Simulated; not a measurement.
Start of a relaxation of TiO2 (anatase start, 24-atom cell) (held in this type by symmetry, stable or not):

```xyz
24
Lattice="1.8913 -1.8913 -4.8075 -7.5651 0.0000 0.0000 0.0000 7.5651 0.0000" Properties=species:S:1:pos:R:3 pbc="T T T"
Ti    -3.7825     0.0000     0.0000
Ti     0.0000     0.0000     0.0000
Ti    -3.7825     3.7825     0.0000
Ti     0.0000     3.7825     0.0000
Ti    -1.8913     0.0000    -2.4038
Ti    -5.6738     0.0000    -2.4038
Ti    -1.8913     3.7825    -2.4038
Ti    -5.6738     3.7825    -2.4038
O     -1.8913     0.0000    -0.4120
O     -5.6738     0.0000    -0.4120
O     -1.8913     3.7825    -0.4120
O     -5.6738     3.7825    -0.4120
O     -1.8913     5.6738    -2.8158
O     -5.6738     5.6738    -2.8158
O     -1.8913     1.8913    -2.8158
O     -5.6738     1.8913    -2.8158
O      0.0000     3.7825    -1.9917
O     -3.7825     3.7825    -1.9917
O      0.0000     0.0000    -1.9917
O     -3.7825     0.0000    -1.9917
O     -1.8913     0.0000    -4.3955
O     -5.6738     0.0000    -4.3955
O     -1.8913     3.7825    -4.3955
O     -5.6738     3.7825    -4.3955
```

Computed with PBE (plane waves to 420 eV, PAW). Scalar-relativistic, without spin–orbit coupling; the runs are not spin-polarised. Its k-point mesh 5×3×3, Fermi–Dirac width 0.01 eV.

Held fixed: nothing of the cell; free forces relaxed under 0.03 eV/Å.

### Question
What does it relax into, and how much energy is released?

### Answer
The energy falls by 0.049 eV, and the end has space group I4_1/amd, which the start had and the run cannot lower.

```xyz
24
Lattice="1.8995 -1.8995 -4.8496 -7.5980 0.0000 0.0000 0.0000 7.5980 0.0000" Properties=species:S:1:pos:R:3 pbc="T T T"
Ti    -3.7990     0.0000     0.0000
Ti     0.0000     0.0000     0.0000
Ti    -3.7990     3.7990     0.0000
Ti     0.0000     3.7990     0.0000
Ti    -1.8995     0.0000    -2.4248
Ti    -5.6985     0.0000    -2.4248
Ti    -1.8995     3.7990    -2.4248
Ti    -5.6985     3.7990    -2.4248
O     -1.8995     0.0000    -0.4223
O     -5.6985     0.0000    -0.4223
O     -1.8995     3.7990    -0.4223
O     -5.6985     3.7990    -0.4223
O     -1.8995     5.6985    -2.8471
O     -5.6984     5.6985    -2.8471
O     -1.8995     1.8995    -2.8471
O     -5.6985     1.8995    -2.8471
O      0.0000     3.7990    -2.0025
O     -3.7990     3.7990    -2.0025
O      0.0000     0.0000    -2.0025
O     -3.7990     0.0000    -2.0025
O     -1.8995     0.0000    -4.4273
O     -5.6985     0.0000    -4.4273
O     -1.8995     3.7990    -4.4273
O     -5.6985     3.7990    -4.4273
```
